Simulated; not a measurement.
The parent structure is Ir in the fcc (Cu type) structure (space group Fm-3m, No. 225; a = 3.8716 Å; relaxed with 0.1 eV smearing). Axes: x, y, z lie along the cube axes.

Level of theory: PBE (plane waves to 420 eV, PAW, no SOC).

Strains are applied to the cell and any free atomic positions relax; under biaxial strain the out-of-plane vector relaxes too.

One change was made to it. Results:

```csv
quantity,base,after
volume per atom,14.51 Å³,14.60 Å³
energy relative to the base (free energy F),0 meV/atom,+1.4 meV/atom
"pressure (mean of the normal stresses, compression positive)",0.0 GPa,-2.1 GPa
```

**Question.** Name the change that was made.
A. biaxial strain −2.00 %, plane normal [001], relaxed out of plane
B. biaxial strain −0.50 %, plane normal [001], relaxed out of plane
C. biaxial strain +1.50 %, plane normal [001], relaxed out of plane
D. biaxial strain +0.50 %, plane normal [001], relaxed out of plane
E. biaxial strain +2.00 %, plane normal [001], relaxed out of plane

**Answer.** D, biaxial strain +0.50 %, plane normal [001], relaxed out of plane. For comparison, the pressure in the other runs: biaxial strain +2.00 %, plane normal [001], relaxed out of plane gives -7.6 GPa; biaxial strain +1.50 %, plane normal [001], relaxed out of plane gives -5.8 GPa; biaxial strain −2.00 %, plane normal [001], relaxed out of plane gives 9.3 GPa; biaxial strain −0.50 %, plane normal [001], relaxed out of plane gives 2.2 GPa.

Stability against distortions was not tested. The final runs are not spin-polarised.

The program is an electronic-structure code.
